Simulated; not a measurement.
Lowest of 20 computed structures of the (117) face of germanium against the chemical potentials of H and Cl, with its surface energy in J/m². Each slab's bottom is built like the top and closed by H; its share is half the symmetric H-closed slab's excess energy. Atoms count from the bulk crystal, ½ H2 and ½ Cl2 at 0 K; no zero-point or thermal terms; pairings within the small cells named, not the largest reconstructions. Small differences also carry the error of unlike k-meshes. Structures: A: 3 pairs of surface atoms bonded, no caps; B: 3 pairs of surface atoms bonded, Cl on every dangling bond; C: 3 pairs of surface atoms bonded, H on every dangling bond; D: 3 pairs of surface atoms bonded, Cl on a paired Ge at depth 0.6 Å, H on the other 7 dangling bonds.

The numbers are results of PBE (plane waves to 420 eV, PAW), not measurements.

```tsv
Δμ(H) (eV)	Δμ(Cl) = -2.6 eV	Δμ(Cl) = -2.2 eV	Δμ(Cl) = -1.9 eV	Δμ(Cl) = -1.6 eV	Δμ(Cl) = -1.3 eV
-1.6	A 0.89	A 0.89	A 0.89	?	B 0.31
-1.3	A 0.89	A 0.89	A 0.89	B 0.63	B 0.31
-1.0	A 0.89	A 0.89	A 0.89	B 0.63	B 0.31
-0.7	A 0.89	A 0.89	?	B 0.63	B 0.31
-0.4	C 0.83	C 0.83	?	B 0.63	?
```

Q: Some entries are withheld; supply them.

A: 
- -1.6, Δμ(Cl) = -1.6 eV: B 0.63
- -0.7, Δμ(Cl) = -1.9 eV: A 0.89
- -0.4, Δμ(Cl) = -1.9 eV: D 0.83
- -0.4, Δμ(Cl) = -1.3 eV: B 0.31
